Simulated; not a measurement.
```
CELL_PARAMETERS angstrom
      3.88788     0.00000     0.00000
     -1.94394     3.36701     0.00000
      0.00000     0.00000    28.68348
ATOMIC_POSITIONS crystal
  Ga 0.00000 0.00000 0.00008
  P  0.00000 0.00000 0.08360
  Ga 0.66667 0.33333 0.11142
  P  0.66667 0.33333 0.19447
  Ga 0.33333 0.66667 0.22224
  P  0.33333 0.66667 0.30534
  Ga 0.00000 0.00000 0.33311
  P  0.00000 0.00000 0.41618
  Ga 0.66667 0.33333 0.44413
  P  0.66667 0.33333 0.52760
  Ga 0.00000 0.00000 0.55559
  P  0.00000 0.00000 0.63905
  Ga 0.66667 0.33333 0.66686
  P  0.66667 0.33333 0.74988
  Ga 0.33333 0.66667 0.77782
  P  0.33333 0.66667 0.86133
  Ga 0.66667 0.33333 0.88914
  P  0.66667 0.33333 0.97215
```

The numbers are results of PBE (plane waves to 420 eV, PAW), not measurements. Scalar-relativistic, without spin–orbit coupling; PBE gaps are too small against experiment. Its k-point mesh 9×9×2, Fermi–Dirac width 0.01 eV.

### Question
Which polytype is this, and how does it compare with the cubic form?

### Answer
GaP 9H (hccchhchc), stacking ACBACACBC, hexagonality 44 %, space group P3m1 (a stacking that need not occur in nature); +3.8 meV/atom against 3C, layer spacing over a = 0.8197 (ideal 0.8165).
